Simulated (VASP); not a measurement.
## CaO: transverse stress against strain

CaO (rock salt, Fm-3m, 13.140 Å³/atom and stress up to 0.13 GPa in the relaxed cell, cube axes along x, y and z) under a strain ε along a cube axis (axis z), the other axes held. LDA in VASP (plane waves, PAW), 600 eV, 12×12×12 Γ-centred mesh, Gaussian smearing 0.05 eV; ions are relaxed, or left where forces stay under 0.02 eV/Å, within the symmetry of each cell. Against the start cell, which lies near the measured one, the relaxed cell differs by -5.5 % in volume; the values below rest on it. Stress is positive for a compressed cell.

Here s stands for strain and y for stress xx.

```csv
strain (%),stress xx (GPa)
-1.50,0.84
-1.00,0.51
-0.50,0.18
0.00,-0.13
0.50,-0.44
1.00,-0.74
1.50,-1.03
3.00,?
```

Fit y of the 7 rows that show it with a straight line. Means: s 0, y -0.116. About the means, the sum of products is -4.3650 and the sum of squares of s is 7.0000; the slope is their ratio. Least squares gives y = -0.116 - 0.6236·s. Residuals (row less fit): 0.021, 0.002, -0.016, -0.014, -0.012, 0.000, 0.021; standard error 0.017 (degrees of freedom: 5). The slope gives the elastic constant C12 = 62.4 ± 0.7 GPa (± standard error of the fit, which holds the terms cut off).

**Question.** Predict the withheld y at s = 3.00 from the fit, and compare with the calculation.

**Answer.** y = -0.116 - 0.6236 × 3.0 = -1.987 GPa. The calculation gives -1.88 GPa, 0.107 GPa above the prediction (3.9 % of the range of y in the table). The row lies outside the fitted rows, so this is an extrapolation. From the scatter of the fitted rows alone, a prediction at this place has a standard error of 0.027 GPa, so the miss is 4.0 times that.

A polynomial of degree 2 through the 12 other runs of the series gives -1.88 there, so most of the miss is curvature that the fit leaves out. Rows are the converged runs of the series near zero and its far end, less any whose ions stayed unrelaxed beside relaxed ones; series whose fitted rows scatter by over a few per cent of the range, as at a crossing or softening among them, aren't shown in this form. Most that stay on the fit to the last digits aren't either.
